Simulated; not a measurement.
A calculation on an idealised AlB2-type YSi2 with every Si site filled (the real hexagonal yttrium silicide has Si vacancies) returned lattice constant a 4.102 Å, lattice parameter c 3.957 Å, equilibrium volume per atom 19.22 Å³/atom.

Problem. Which level of theory produced these numbers?
A) r²SCAN
B) r²SCAN-D4
C) r²SCAN+rVV10
D) PBE

Solution. D, PBE

The others give: r²SCAN 4.071 Å, 3.997 Å, 19.12 Å³/atom; r²SCAN+rVV10 4.065 Å, 3.978 Å, 18.97 Å³/atom; r²SCAN-D4 4.059 Å, 3.976 Å, 18.91 Å³/atom.

Unless a cell is named, each level is at its own relaxed cell (PBE 19.22, r²SCAN 19.12, r²SCAN-D4 18.91, r²SCAN+rVV10 18.97 Å³/atom).

Caveats: the relaxation could not lower the start's symmetry, so the cell can be a saddle point above a distorted one (r²SCAN, r²SCAN+rVV10, r²SCAN-D4, PBE). The program's density-functional and Hartree–Fock values are scalar-relativistic unless marked +SOC, with PAW data made under PBE.
